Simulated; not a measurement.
The reference is NbN in the rock salt structure (space group Fm-3m, No. 225; a = 4.422 Å; relaxed with 0.1 eV smearing). Axes: x, y, z lie along the cube axes.

Calculations: PBE (plane waves to 420 eV, PAW, spin-orbit coupling left out), earlier PAW set.

A first run, uniaxial strain ε_yy = +1.13 %, gives secant values C11 ≈ 600 GPa and C12 ≈ 140 GPa from its stress. A second run applies uniaxial stress, 2 GPa tension along x.

Q: What does linear elasticity predict for Young's modulus in the second run, and what does the run give?

A: Linear elasticity: (C11 − C12)(C11 + 2 C12)/(C11 + C12) = 550 GPa. The run gives 580 GPa; any difference comes from nonlinear terms at these strains and numerical noise.

Beyond what the load breaks, stability against distortions was not tested. The final runs are not spin-polarised.

The program is a code for electronic structure.
